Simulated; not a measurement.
AlN, response to strain

The parent structure is AlN in the rock salt structure (space group Fm-3m, No. 225; a = 4.071 Å; a model cell, its experimental status unchecked). Axes: x, y, z lie along the cube axes.

Strains are applied to the cell and any free atomic positions relax; under biaxial strain the out-of-plane vector relaxes too.

Levels (PAW): PBE (420 eV, without spin-orbit coupling); PBEsol (420 eV, without spin-orbit coupling).

The base cell above is that of PBE; each level relaxes its own structures.

```tsv
case	smallest direct gap, PBE	smallest direct gap, PBEsol
biaxial strain +3.56 %, plane normal [001], relaxed out of plane	4.58 eV	4.80 eV
biaxial strain −1.18 %, plane normal [111], relaxed out of plane	5.62 eV	5.87 eV
isotropic strain −4.25 %	7.34 eV	7.61 eV
uniaxial strain ε_zz = +0.68 %	5.25 eV	5.50 eV
```

PBE lies below PBEsol in every row, by 0.22 eV to 0.28 eV. They put the cases in the same order.

No phonon test of stability was made. The base started in P3_121 and relaxed to Fm-3m at this level. This is not the structure that AlN has at room temperature and ambient pressure.
